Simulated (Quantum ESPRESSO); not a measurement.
Input and output of a self-consistent single point for FeO (Fm-3m, 2 atoms in the cell) (Quantum ESPRESSO).

Method: PBE, PSlibrary PAW (PBE) pseudopotentials (plane waves; Quantum ESPRESSO).

```yaml
crystal:
  lattice:
    - [0.00000, 2.08625, 2.08625]
    - [2.08625, 0.00000, 2.08625]
    - [2.08625, 2.08625, 0.00000]
  atoms:
    - { symbol: Fe, position: [0.00000, 0.00000, 0.00000], spin: 4.0 }
    - { symbol: O, position: [0.50000, 0.50000, 0.50000] }
```
(The spins are starting values, not results.)

Reference input (self-consistent single point, DFT, PBE, plane waves, PSlibrary PAW (PBE) pseudopotentials): ecutwfc = 55 Ry; ecutrho = 330 Ry; occupations = smearing; smearing = fd; degauss = 0.0036749 Ry; nspin = 2; potentials = {Fe: Fe.pbe-n-kjpaw_psl.1.0.0.UPF, O: O.pbe-n-kjpaw_psl.0.1.UPF}; K_POINTS = automatic 18 18 18 0 0 0; conv_thr = 1e-10 Ry; mixing_beta = 0.2. This run's input differs from it in these lines:

```diff
@@ -16,3 +16,3 @@
   smearing = 'fd'
-  degauss = 0.0036749
+  degauss = 0.058799
   nspin = 2
```

Log, with long lists cut:

```
     Self-consistent Calculation

     iteration #  1     ecut=    55.00 Ry     beta= 0.20

     total energy              =    -183.47921182 Ry
     estimated scf accuracy    <       0.35676346 Ry

     total magnetization       =     2.96 Bohr mag/cell
     absolute magnetization    =     2.96 Bohr mag/cell

     iteration #  2     ecut=    55.00 Ry     beta= 0.20

     total energy              =    -183.52061202 Ry
     estimated scf accuracy    <       0.02982322 Ry

     total magnetization       =     2.75 Bohr mag/cell
     absolute magnetization    =     2.75 Bohr mag/cell

     iteration #  3     ecut=    55.00 Ry     beta= 0.20

   [... lines left out ...]
     absolute magnetization    =     2.63 Bohr mag/cell

   [... 21 blocks of this kind left out ...]

     iteration # 25     ecut=    55.00 Ry     beta= 0.20

     total energy              =    -183.54331064 Ry
     estimated scf accuracy    <          8.0E-10 Ry

     total magnetization       =     0.55 Bohr mag/cell
     absolute magnetization    =     0.55 Bohr mag/cell

     iteration # 26     ecut=    55.00 Ry     beta= 0.20

     Magnetic moment per site  (integrated on atomic sphere of radius R)
     atom   1 (R=0.292)  charge=  5.6319  magn=  0.4770
     atom   2 (R=0.292)  charge=  5.6985  magn=  0.0230
     End of self-consistent calculation

     Number of k-points >= 100: set verbosity='high' to print the bands.

     the Fermi energy is    12.9416 ev

!    total energy              =    -183.54331104 Ry
     estimated scf accuracy    <          7.6E-11 Ry
     smearing contrib. (-TS)   =      -0.32567791 Ry
     internal energy E=F+TS    =    -183.21763313 Ry

     total magnetization       =     0.54 Bohr mag/cell
     absolute magnetization    =     0.54 Bohr mag/cell

     convergence has been achieved in  26 iterations

     Forces acting on atoms (cartesian axes, Ry/au):

     atom    1 type  1   force =     0.00000000    0.00000000   -0.00000000
     atom    2 type  2   force =    -0.00000000   -0.00000000    0.00000000

     Total force =     0.000000     Total SCF correction =     0.000000

          total   stress  (Ry/bohr**3)                   (kbar)     P=      116.33
   0.00079077  -0.00000000  -0.00000000          116.33       -0.00       -0.00
  -0.00000000   0.00079077   0.00000000           -0.00      116.33        0.00
  -0.00000000   0.00000000   0.00079077           -0.00        0.00      116.33

   JOB DONE.
```

The run converged in 26 iterations. Against the reference run the free energy goes down by 966 meV/atom, the pressure goes from 21.74 to 11.63 GPa and the size of the net moment goes from 1.99 to 0.27 μB/atom.

The starting cell comes from a database of computed structures (which also holds hypothetical and non-ambient phases and stackings), without a prior relaxation at this level. Its lattice was rescaled by a random factor within 2.5 % of one. The moment collapsed because the Fermi–Dirac smearing of 0.0588 Ry is very wide and acts as a very high electronic temperature; it is no low-spin ground state. The free energy falls through the −TS term, while the internal energy rises. With one Fe atom in the cell only ferromagnetic order is possible, whereas FeO's ground state is antiferromagnetic. With a pressure of about 12 GPa the cell is away from its equilibrium volume at this level.

Cost on one core of a shared machine: roughly 5 min.
